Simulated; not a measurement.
KTaO3, response to strain

Start from KTaO3 in the cubic perovskite structure (space group Pm-3m, No. 221; a = 3.9853 Å). Axes: x, y, z lie along the cube axes.

Strains are applied to the cell and any free atomic positions relax; under biaxial strain the out-of-plane vector relaxes too.

The values are results of PBEsol, spin-orbit coupling left out, not measurements.

| change | ratio −ε⊥/ε∥ | band gap | electron mass | smallest direct gap |
|---|---|---|---|---|
| base | – | 2.14 eV | – | 2.75 eV |
| biaxial strain +0.50 %, plane normal [111], relaxed out of plane | – | 2.10 eV | 0.45 mₑ along k, 0.36 mₑ across (at Γ) | 2.70 eV |
| biaxial strain +1.00 %, plane normal [111], relaxed out of plane | 0.80 | 2.06 eV | 0.45 mₑ out of plane, 0.36 mₑ in plane (at Γ) | 2.64 eV |
| biaxial strain +1.50 %, plane normal [111], relaxed out of plane | 0.79 | 2.02 eV | 0.47 mₑ out of plane, 0.36 mₑ in plane (at Γ) | 2.59 eV |
| biaxial strain +2.00 %, plane normal [111], relaxed out of plane | 0.78 | 1.98 eV | 0.47 mₑ out of plane, 0.36 mₑ in plane (at Γ) | 2.53 eV |
| biaxial strain +2.50 %, plane normal [111], relaxed out of plane | 0.77 | 1.94 eV | 0.48 mₑ out of plane, 0.36 mₑ in plane (at Γ) | 2.48 eV |

Spin-orbit coupling, missing from the scalar runs, can matter with Ta. Masses are band curvatures over ±0.01 Å⁻¹ around the edge. Along k means along the line from Γ to the band edge. No phonon test of stability was made.
